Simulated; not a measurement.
**Zone-centre phonon calculation of Al3Os (Pm-3m, 4 atoms in the cell) at several settings**

```yaml
crystal:
  lattice:
    - [3.64673, 0.00000, 0.00000]
    - [0.00000, 3.64673, 0.00000]
    - [0.00000, 0.00000, 3.64673]
  atoms:
    - { symbol: Al, position: [0.00000, 0.50000, 0.50000] }
    - { symbol: Al, position: [0.50000, 0.50000, 0.00000] }
    - { symbol: Al, position: [0.50000, 0.00000, 0.50000] }
    - { symbol: Os, position: [0.00000, 0.00000, 0.00000] }
```

Base: PBE run with an electronic-structure code. Its settings: basis.ecutwfc = 420 eV; kpoints.mp_grid.grid = 12 12 12; hamiltonian.xc = pbe; hamiltonian.pseudopotentials = {kind: paw} (the program's default PAW files); scf.occupations.method = fermi_dirac; scf.occupations.width = 0.1 eV. Starting volume 12.12 Å³ per atom.

Each line gives the change from the base single point and the result:

- scf.convergence.dr2_threshold: default (1e-07 eV) → 0.0001 eV; phonons.method: default → dfpt: zone-centre frequencies (cm⁻¹; negative means imaginary) 0, 0, 0, 236, 236, 236, 349, 349, 349, 479, 479, 479.
- phonons.method: default → dfpt (the default dr2_threshold is then 1e-11 eV): zone-centre frequencies (cm⁻¹; negative means imaginary) 0, 0, 0, 236, 236, 236, 349, 349, 349, 479, 479, 479.

The starting cell was generated: these elements placed on a structure prototype, without a prior relaxation; it need not be a known phase or ordering of this composition. Its lattice was rescaled by a random factor within 2.5 % of one. Spin polarisation is off. In the base run, with a pressure of about 42 GPa the cell is away from its equilibrium volume at this level.

Frequencies belong to this unrelaxed cell, which is a metal. The run with the threshold of 0.0001 eV in fact converged to about 6e-09 eV, so the equal frequencies don't show that a density converged only to 0.0001 eV would do.

Left out of this page: 1 run of the series outside the window shown, repeating another row's setting, or not comparable.

Keys are those of the program.
